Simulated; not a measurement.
The starting structures come from a database of crystals and need not be the phases stable at ambient conditions.

 Where the default PAW files enter, the runs use the earlier of the program's two default sets.

# Evanescent states of Al2ZnS4 (Fd-3m, spinel, not sure to be the ambient phase, 14 atoms a cell, 17.9 Å³ an atom) along the normal of (111)

The numbers are results of PBEsol (plane waves, PAW), not measurements.

No gap correction and no spin-orbit coupling.

Energies count from the valence-band top; κ is the least over a 6×6 mesh across the current.

| E (eV) | κ (1/Å) | where |
|---|---|---|
| 0.06 | 0.059 | Γ |
| 0.18 | 0.088 | Γ |
| 0.30 | 0.109 | Γ |
| 0.42 | 0.124 | Γ |
| 0.54 | 0.136 | Γ |
| 0.66 | ? | Γ |
| 0.78 | ? | Γ |
| 0.90 | ? | Γ |
| 1.02 | ? | Γ |
| 1.14 | ? | Γ |
| 1.26 | ? | Γ |
| 1.38 | ? | Γ |
| 1.50 | ? | Γ |
| 1.62 | ? | Γ |
| 1.74 | ? | Γ |
| 1.86 | 0.146 | Γ |
| 1.98 | 0.135 | Γ |
| 2.10 | 0.119 | Γ |
| 2.22 | 0.097 | Γ |
| 2.34 | 0.059 | Γ |

Q: Complete the blanks.

A: 
- 0.66, κ (1/Å): 0.145
- 0.78, κ (1/Å): 0.153
- 0.90, κ (1/Å): 0.158
- 1.02, κ (1/Å): 0.163
- 1.14, κ (1/Å): 0.165
- 1.26, κ (1/Å): 0.166
- 1.38, κ (1/Å): 0.166
- 1.50, κ (1/Å): 0.164
- 1.62, κ (1/Å): 0.160
- 1.74, κ (1/Å): 0.154
